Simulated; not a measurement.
Base system: BeS in the zinc blende structure (space group F-43m, No. 216; a = 4.8760 Å). Axes: x, y, z lie along the cube axes.

Calculations: PBE, no spin-orbit coupling.

Now apply this change: tensor shear ε_xy = −0.57 % (engineering shear γ = -0.0114), atoms relaxed at fixed cell.

**Question.** Predict the stress tensor and what it implies for the stiffness.

**Answer.** Stress of the strained cell less that of the base (GPa, compression positive):
```
   0.01    0.94    0.00
   0.94    0.01    0.00
   0.00    0.00    0.00
```

Then −Δσ/γ with γ = 2ε = -0.0114 gives relaxed-ion elastic constants: C66 ≈ 82 GPa.

Whether these cells are dynamically stable was not tested.
